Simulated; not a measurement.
Base system: Si in the diamond structure (space group Fd-3m, No. 227; a = 5.434 Å).

One thing is altered: an isotropic linear strain of +1.76 %, atoms relaxed at fixed cell.

Levels (PAW): PBEsol (420 eV, scalar-relativistic without spin-orbit coupling); PBEsol+SOC (420 eV, with spin-orbit coupling).

The geometry is relaxed with PBEsol.

| Property | Value |
|---|---|
| PBEsol band gap | 0.56 eV |
| PBEsol smallest direct gap | 2.43 eV |

Problem. Predict the band gap, hole mass and smallest direct gap from PBEsol+SOC.

Solution. The band gap shrinks by 0.02 eV (0.56 eV → 0.54 eV); the hole mass (degenerate bands, along [100]) is 0.17, 0.27 mₑ (at Γ); the smallest direct gap shrinks by 0.02 eV, from 2.43 eV to 2.41 eV. The threefold valence maximum splits by Δso ≈ 47 meV.

Single points use the geometry relaxed with PBEsol. Differences between runs with and without spin-orbit coupling are approximate. Masses are band curvatures over ±0.01 Å⁻¹ around the edge. No phonon test of stability was made.
